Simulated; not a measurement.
Step 2 of the relaxation of O vacancy + Cl interstitial in alpha quartz, charge −1: positions (Å) and forces (eV/Å). All values below come from PBE, PAW (plane waves to 420 eV). 2×2×2 Γ-centred k-points, no spin polarisation. The relaxation began from the geometry relaxed at the charge before, with small random moves. Other starts of this defect can end lower.

```
72
Lattice="10.0423 0.0000 0.0000 -5.0211 8.6968 0.0000 0.0000 0.0000 11.0190" Properties=species:S:1:pos:R:3:forces:R:3 pbc="T T T"
Si    -0.9228     1.9917     1.7497    0.7120    1.9356    2.1938
Si     2.4274     0.0623     3.7019   -0.3843   -0.0906   -0.1051
Si     1.3600     2.1253    -0.1457   -0.8304   -0.1901    1.1219
O      0.3534     1.4009     0.8983    1.0319   -0.9839   -1.5852
O      1.4017     1.1579     4.3229    0.2597    0.4501    0.5933
O      0.8690     3.6990     4.8148    0.6783   -0.4441    0.8454
O      3.3588     0.6733     2.5192    0.0757   -0.0346    0.0426
O      2.8003     2.4055     0.5610    0.3746    0.0779   -0.0367
Si    -1.2654     2.0327     7.3067   -0.3215    0.2530   -0.2753
Si     2.4503    -0.0834     9.0783   -0.0756    0.1675    0.4439
Si     1.2999     2.2956     5.5144   -0.7290   -0.5058   -0.9960
O     -1.1163     3.1435     8.4836    0.0250    0.1482    0.0067
O      0.1520     1.7848     6.5586    0.1081    0.0902   -0.0106
O      1.4899     1.0983     9.6284    0.2321   -0.2492   -0.5644
O      0.7973     3.5554    10.3191   -0.0072    0.1993   -0.3704
O      3.4904     0.6238     8.0617    0.1113    0.0930   -0.1383
O      2.6955     2.4897     6.2985    0.3064    0.0892    0.1860
Si    -3.7030     6.4192     1.9162    0.0232    0.4677    0.2094
Si     0.0682     4.6913     3.8563   -0.5005   -0.9195   -1.8859
Si    -1.2411     6.5420     0.0135   -0.2335    0.0506    0.4799
O     -3.4690     7.5255     3.0940    0.0325    0.0502    0.0934
O     -2.2923     6.1227     1.1978    0.7315   -0.0150   -0.6786
O     -0.2727     6.0721     4.5920    0.2814    0.5234    0.3165
O     -1.6496     8.2573     4.9400    0.0808   -0.0818    0.1962
O      0.9231     5.0242     2.4811   -0.2530    0.2708    0.7246
O      0.2137     6.8383     0.6649   -0.1324    0.0992   -0.1952
Si    -3.7241     6.3350     7.2205    0.0390   -0.1443    0.0230
Si    -0.1737     4.2546     9.2144    0.0619   -0.3573    0.2875
Si    -1.1186     6.9087     5.6784    0.0274    0.0568   -0.4209
O     -3.4779     7.5247     8.2981   -0.0846   -0.0885   -0.0806
O     -2.3802     6.1004     6.3236   -0.0954    0.0146    0.1579
O     -1.1348     5.3543     9.9286   -0.0490   -0.0260   -0.1282
O     -1.7619     7.9076    10.3041    0.0144   -0.0715   -0.1474
O      0.7405     4.9735     8.0714    0.0700    0.1860   -0.1465
O     -0.0154     7.2272     6.8231   -0.0544    0.1140    0.1079
Si     3.8284     2.0381     1.7694    0.0741    0.1413   -0.1661
Si     7.4616     0.0310     3.6091   -0.5523   -0.1010   -0.8428
Si     6.4151     2.2320     0.0150    1.4228   -0.0389    0.8618
O      3.8349     3.2473     2.8693    0.0073   -0.0031   -0.0520
O      5.3259     1.8211     1.1597   -0.4413   -0.0232    0.0797
O      6.4657     1.1495     4.2744   -0.1074    0.1683    0.7287
O      5.6443     3.6020     4.7769    0.2406   -0.4083    0.7823
O      8.4512     0.6489     2.5377    0.0992   -0.5664   -0.4562
O      7.8929     2.4587     0.6933   -1.5938   -0.2280   -1.3531
Si     3.8507     2.0400     7.3592   -0.2360   -0.0423    0.0827
Si     7.5032    -0.0329     9.2471   -0.0361    0.1618    0.1609
Si     6.2708     2.2581     5.4777    0.2681   -0.0383   -1.5994
O      4.0092     3.2329     8.4626    0.0999    0.0505   -0.0194
O      5.2345     1.7421     6.5830   -0.3254   -0.1596    0.3968
O      6.4848     1.0361     9.9184   -0.1137   -0.1374   -0.2532
O      5.9290     3.6049    10.3057   -0.2675    0.2872   -0.3461
O      8.2778     0.6351     7.9745   -0.0233   -0.1273   -0.0214
O      7.6676     2.5675     6.2166    0.6725   -0.1401    0.6531
Si     1.3497     6.4300     1.7530    0.0618   -0.1245    0.3055
Si     4.7537     4.3299     3.6578    0.0812    0.4219   -0.8731
Si     3.9275     6.6676    -0.0227    0.1554   -0.0497    0.2729
O      1.4850     7.6245     2.8368    0.0348    0.1498    0.2800
O      2.7611     6.1571     0.9888    0.0368   -0.0014   -0.1235
O      3.7687     5.4075     4.3747   -0.0097    0.1014    0.1414
O      3.2850     7.9864     4.7793    0.1781   -0.2886    0.6339
O      5.7306     5.0802     2.5622   -0.8247   -0.6751    0.6215
O      5.3062     6.9459     0.7892   -0.2381   -0.0231   -0.2824
Si     1.2162     6.4348     7.5246    0.0370   -0.1123    0.1900
Si     5.0122     4.3191     9.1689   -0.0460   -0.0870    0.2077
Si     3.6535     6.5845     5.5034    0.0874    0.0836   -0.4357
O      1.6320     7.3663     8.7802   -0.0288   -0.0680   -0.1534
O      2.4782     6.1707     6.5397   -0.0780   -0.0366    0.1289
O      4.1333     5.5086     9.8531    0.0181    0.0440   -0.0172
O      3.5564     8.0978    10.3239    0.0180    0.0143   -0.1436
O      5.9741     4.9508     8.0111    0.0516    0.1030   -0.1195
O      5.0769     6.7600     6.2675   -0.0573    0.0060    0.0419
Cl    -1.8549     4.0594     3.5877   -0.1919    0.6131    0.4236
```

The cell's energy here lies 1.68 eV above the relaxed end, reached after 57 steps.
